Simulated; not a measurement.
An input for fcc Ir, six planes-slab alone, frozen as in the stack:

Input:
```yaml
crystal:
  lattice:
    - [2.693855543, 0.0, 0.0]
    - [-1.346927771, 2.332947334, 0.0]
    - [0.0, 0.0, 35.489]
  atoms:
    - { symbol: Ir, position: [0.333333333, 0.666666667, 0.255262052] }
    - { symbol: Ir, position: [0.666666667, 0.333333333, 0.317115845] }
    - { symbol: Ir, position: [0.0, 0.0, 0.379601897] }
    - { symbol: Ir, position: [0.333333333, 0.666666667, 0.442446235] }
    - { symbol: Ir, position: [0.666666667, 0.333333333, 0.50549583] }
    - { symbol: Ir, position: [0.0, 0.0, 0.567279145] }
  symmetry: { detect: true }
basis:
  ecutwfc: 420
  ecutrho_ratio: 4
  xc_grid: 2
kpoints:
  mp_grid: { grid: [18, 18, 1] }
hamiltonian:
  xc: pbe
  dispersion: d3bj
  pseudopotentials: { kind: paw }
scf:
  n_extra_bands: 21
  occupations: { method: fermi_dirac, width: 0.05 }
output:
  forces: true
  eigenvalues: true
efield:
  axis: 3
  dipole_correction: true
```

Level of theory: PBE+D3(BJ) (plane waves to 420 eV, PAW). No spin–orbit coupling. Its k-point mesh 18×18×1, Fermi–Dirac width 0.05 eV. A dipole correction is on.

### Question
Write the closing report of this run, without the band table and long remarks, to eight decimals at most.

### Answer
```
SCF converged after 8 iterations
Free energy (F): -71613.694173 eV
Harris-Foulkes:  -71613.694173 eV  (|F-HF|=2.26e-8)
Internal energy: -71613.644712 eV  (E = F + TS)
E sigma→0 (E₀):  -71613.669443 eV
Entropy (-TS):   -0.049461 eV (-8.243 meV/atom)
Fermi energy:    6.405748 eV
Dipole field:    D = -0.000186 V/Å  (p = -0.000230 e·Å, saw-weighted, corrected)
Work function:   Φ+ = 5.5016 eV   Φ− = 5.4950 eV
Levels:          The Fermi level and band energies are counted from a zero that moves with the ramp; work functions are not
--- Per-component energies (eV) ---
  E_band       = -2458.081907
  E_kinetic    = 3737.287444
  E_local      = -356015.635260  (includes V_loc(G=0)·N_el)
  E_nonlocal   = 437.016261
  E_hartree    = 176286.969126
  E_xc         = -1606.691516
  E_vxc        = -1798.988495  (∫ρ·V_xc dr)
  E_paw        = -55340.787154  (= ΣΔE_a)
  E_vpaw       = -1391.721410  (= ΣTr[D̂ρ^β])
  E_aug_tail   = 0.000327  (compensation charges beyond the density's cutoff)
  E_efield     = 0.000000  (sawtooth field / dipole correction)
  E_vefield    = -0.000047  (∫n·V_field dr)
  E_ewald      = 160891.869357
  E_disp       = -3.673297  (pairwise vdW)
  E_smearing   = -0.049461  (= −TS)
  E_closure    = 0.000000  (closes the sum)
  Σ components = -71613.694173   (vs F -71613.694173, Δ=0.00e0)
--- Forces (eV/Å), atoms counted from 1 ---
  atom   1  Ir     0.00000000     0.00000000    -0.01718076
  atom   2  Ir     0.00000000     0.00000000     0.00049748
  atom   3  Ir     0.00000000     0.00000000    -0.01897777
  atom   4  Ir     0.00000000     0.00000000     0.20898915
  atom   5  Ir    0.00000000    0.00000000    -0.18664469
  atom   6  Ir    0.00000000     0.00000000     0.01331957
  max |Σ_I F_I| component: 2.97e-6 eV/Å
```

Cost: about 30 core-seconds (a rough figure).
